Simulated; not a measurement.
```yaml
crystal:
  lattice:
    - [14.50000, 0.00000, 0.00000]
    - [0.00000, 14.50000, 0.00000]
    - [0.00000, 0.00000, 6.59299]
  atoms:
    - { symbol: Pb, position: [0.40295, 0.40295, 0.00000] }
    - { symbol: Te, position: [0.38763, 0.38763, 0.50000] }
    - { symbol: Te, position: [0.38763, 0.61237, 0.00000] }
    - { symbol: Pb, position: [0.40295, 0.59705, 0.50000] }
    - { symbol: Te, position: [0.61237, 0.38763, 0.00000] }
    - { symbol: Pb, position: [0.59705, 0.40295, 0.50000] }
    - { symbol: Pb, position: [0.59705, 0.59705, 0.00000] }
    - { symbol: Te, position: [0.61237, 0.61237, 0.50000] }
```

These are PBE (plane waves to 420 eV, PAW) values and carry that method's errors. Mesh 1×1×6. No spin polarisation. Isolated but for its images some 11 Å away. An idealised model, cut from the bulk lattice. It keeps the symmetry and period of its start, so it need not be a minimum against all distortions. Values not marked SOC lack spin–orbit coupling. On relaxing, bonds broke or formed, so the name tells the start alone.

### Question
Tabulate the two highest filled and two lowest empty levels along the axis, from the valence top.

### Answer
```tsv
k (2π/c)	v2 (eV)	v1 (eV)	c1 (eV)	c2 (eV)
0.000	-0.41	-0.41	1.97	1.97
0.042	-0.41	-0.41	1.97	1.97
0.083	-0.42	-0.42	1.96	1.96
0.125	-0.43	-0.43	1.95	1.95
0.167	-0.45	-0.45	1.94	1.94
0.208	-0.47	-0.47	1.93	1.93
0.250	-0.48	-0.48	1.93	1.93
0.292	-0.49	-0.34	1.93	1.93
0.333	-0.47	-0.17	1.88	1.94
0.375	-0.38	-0.09	1.69	1.93
0.417	-0.22	-0.16	1.67	1.85
0.458	-0.07	-0.07	1.70	1.70
0.500	0.00	0.00	1.62	1.62
```
